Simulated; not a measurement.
Start of a relaxation of fcc Ir (0 0 1) on zinc-blende GaAs (0 0 1) (film strained to the substrate, started from cuts of the bulks and a machine-learned relaxation; slabs As6Ga5 and Ir12, which can lie off the formulas), prepared with a machine-learned potential:

```yaml
crystal:
  lattice:
    - [4.06279, 0.00000, 0.05347]
    - [0.00000, 4.06279, -0.01284]
    - [-0.62708, 1.93895, 26.68454]
  atoms:
    - { symbol: As, position: [0.04343, 0.41276, 0.12923] }
    - { symbol: As, position: [0.56323, 0.92819, 0.01631] }
    - { symbol: As, position: [0.07425, 0.31844, 0.34762] }
    - { symbol: As, position: [0.55479, 0.87800, 0.23820] }
    - { symbol: As, position: [0.03749, 0.16571, 0.56948] }
    - { symbol: As, position: [0.57001, 0.76091, 0.45655] }
    - { symbol: Ga, position: [0.05299, 0.88468, 0.18438] }
    - { symbol: Ga, position: [0.53698, 0.40161, 0.07548] }
    - { symbol: Ga, position: [0.06367, 0.79646, 0.40146] }
    - { symbol: Ga, position: [0.57263, 0.35383, 0.29295] }
    - { symbol: Ga, position: [0.53310, 0.23751, 0.51052] }
    - { symbol: Ir, position: [0.04310, 0.11144, 0.69428] }
    - { symbol: Ir, position: [0.54030, 0.56347, 0.69014] }
    - { symbol: Ir, position: [0.53987, 0.10086, 0.62279] }
    - { symbol: Ir, position: [0.03675, 0.63348, 0.62301] }
    - { symbol: Ir, position: [0.05245, 0.05299, 0.82707] }
    - { symbol: Ir, position: [0.54972, 0.49741, 0.82628] }
    - { symbol: Ir, position: [0.54706, 0.02634, 0.75895] }
    - { symbol: Ir, position: [0.04493, 0.58314, 0.75949] }
    - { symbol: Ir, position: [0.05923, 0.98098, 0.96305] }
    - { symbol: Ir, position: [0.55737, 0.45583, 0.96302] }
    - { symbol: Ir, position: [0.55693, 0.97069, 0.89144] }
    - { symbol: Ir, position: [0.05416, 0.51640, 0.89606] }
```

Calculation: PBE (plane waves to 420 eV, PAW). Spin–orbit coupling is left out; the runs are not spin-polarised. Its k-point mesh 8×8×1, Fermi–Dirac width 0.05 eV.

Held fixed: cell quantities a, b, gamma; free forces relaxed under 0.04 eV/Å.

What does it relax into, and how much energy is released?

The energy falls by 0.420 eV, and the end has space group P1.

```yaml
crystal:
  lattice:
    - [4.06246, 0.00003, 0.07460]
    - [-0.00023, 4.06281, 0.00149]
    - [-0.48954, 2.03349, 26.78740]
  atoms:
    - { symbol: As, position: [0.05243, 0.38936, 0.13158] }
    - { symbol: As, position: [0.55005, 0.94494, 0.02213] }
    - { symbol: As, position: [0.05133, 0.28273, 0.34670] }
    - { symbol: As, position: [0.55143, 0.83631, 0.23922] }
    - { symbol: As, position: [0.05146, 0.17414, 0.56396] }
    - { symbol: As, position: [0.55122, 0.72934, 0.45438] }
    - { symbol: Ga, position: [0.05147, 0.86201, 0.18555] }
    - { symbol: Ga, position: [0.55277, 0.41709, 0.07873] }
    - { symbol: Ga, position: [0.05128, 0.75570, 0.40037] }
    - { symbol: Ga, position: [0.55132, 0.30921, 0.29295] }
    - { symbol: Ga, position: [0.55149, 0.20296, 0.50722] }
    - { symbol: Ir, position: [0.05140, 0.11151, 0.68931] }
    - { symbol: Ir, position: [0.55178, 0.61313, 0.68844] }
    - { symbol: Ir, position: [0.55161, 0.14686, 0.62008] }
    - { symbol: Ir, position: [0.05218, 0.64666, 0.61948] }
    - { symbol: Ir, position: [0.05099, 0.04407, 0.82774] }
    - { symbol: Ir, position: [0.55196, 0.54151, 0.82843] }
    - { symbol: Ir, position: [0.55129, 0.07891, 0.75769] }
    - { symbol: Ir, position: [0.05188, 0.57815, 0.75778] }
    - { symbol: Ir, position: [0.05079, 0.97507, 0.96669] }
    - { symbol: Ir, position: [0.55205, 0.47418, 0.96542] }
    - { symbol: Ir, position: [0.55063, 0.00776, 0.89658] }
    - { symbol: Ir, position: [0.05165, 0.50951, 0.89735] }
```
